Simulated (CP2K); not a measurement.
# Several settings converged on a (111) slab of Pd (cut from a parent of space group no. 225; 3 atoms in the cell)

```
CELL_PARAMETERS angstrom
      2.75890     0.00000     0.00000
      1.37945     2.38928     0.00000
      0.00000     0.00000    18.50530
ATOMIC_POSITIONS crystal
  Pd 0.33333 0.33333 0.37827
  Pd 0.66667 0.66667 0.50000
  Pd 0.00000 0.00000 0.62173
```

Base method: PBE, GPW, DZVP-MOLOPT-SR-GTH basis, GTH-PBE potentials (GTH_POTENTIALS) in CP2K.

Base settings: CUTOFF = 500 Ry; REL_CUTOFF = 50 Ry; SMEAR/METHOD = FERMI_DIRAC; ELECTRONIC_TEMPERATURE = 1160.45 K; KPOINTS/SCHEME = MONKHORST-PACK 6 6 1; GAMMA_CENTERED = T; XC_FUNCTIONAL = PBE; Pd/BASIS_SET = DZVP-MOLOPT-SR-GTH; Pd/POTENTIAL = GTH-PBE-q18; METHOD = GPW.

Core times come from one kind of shared machine, to one figure; runs under 30 s give none. Their scatter is as large as any trend along these ladders, so they don't show which step is cheaper.

**The vacuum**

The mesh stays at the base's, so the ladder's end is converged at best in this setting alone.

Only quantities that move along the ladder and can be compared are tabulated; forces are left out, as grid noise moves with the cell.

```tsv
vacuum between outermost atoms (Å)	free energy less the last step's (meV/atom)	core time / last (rough)
3.0	-260.40	0.6
4.0	-49.95	0.7
5.0	-8.60	0.7
6.0	-0.74	0.7
7.0	0.11	0.4
8.0	0.02	0.5
10.0	-0.02	0.7
12.0	0.00	0.5
14.0	-0.01	0.6
20.0	0.00	1
30.0	0.00	1
```

Smallest vacuum between outermost atoms (Å) that holds the free energy within 5 meV/atom of the last step, with all finer ones: 6.0; the step before is off by 8.6 meV/atom.

**The k-point mesh**

Moved along: GAMMA_CENTERED.

Only quantities that move along the ladder and can be compared are tabulated.

```tsv
KPOINTS/SCHEME	free energy less the last step's (meV/atom)	largest difference of a force vector from the last step's (eV/Å)
MONKHORST-PACK 3 3 1	438.28	0.845
MONKHORST-PACK 4 4 1	-93.08	0.230
MONKHORST-PACK 5 5 1	51.83	0.023
MONKHORST-PACK 6 6 1	-3.60	0.064
MONKHORST-PACK 7 7 1	-9.84	0.037
MONKHORST-PACK 9 9 1	-4.37	0.017
MONKHORST-PACK 10 10 1	-3.58	0.007
MONKHORST-PACK 12 12 1	-2.57	0.009
MONKHORST-PACK 16 16 1	0.39	0.005
MONKHORST-PACK 22 22 1	0.18	0.000
MONKHORST-PACK 30 30 1	0.00	0.000
```

Coarsest KPOINTS/SCHEME that holds the free energy within 5 meV/atom of the last step, with all finer ones: MONKHORST-PACK 9 9 1; the step before is off by 9.8 meV/atom.

Coarsest KPOINTS/SCHEME that holds the forces within 0.02 eV/Å of the last step, with all finer ones: MONKHORST-PACK 9 9 1; the step before is off by 0.037 eV/Å.

**The cutoff of the density grid**

The mesh stays at the base's, so the ladder's end is converged at best in this setting alone.

Only quantities that move along the ladder and can be compared are tabulated.

```csv
CUTOFF,largest difference of a force vector from the last step's (eV/Å),core time / last (rough)
250 Ry,0.017,0.5
300 Ry,0.003,0.9
350 Ry,0.004,0.9
420 Ry,0.003,0.7
500 Ry,0.001,0.7
600 Ry,0.000,0.5
750 Ry,0.000,1
1000 Ry,0.000,1
```

Coarsest CUTOFF that holds the forces within 0.01 eV/Å of the last step, with all finer ones: 300 Ry; the step before is off by 0.017 eV/Å.

On the base run: the starting cell has typed, rounded lattice constants, without a prior relaxation at this level. The slab is cut from that crystal, and its faces are unrelaxed. Its lattice was rescaled by up to half a per cent. Spin polarisation is off. Values carry the incompleteness of an atom-centred basis. Without a gap this mesh is coarse (it stands for a supercell whose shortest in-plane vector is 17 Å).
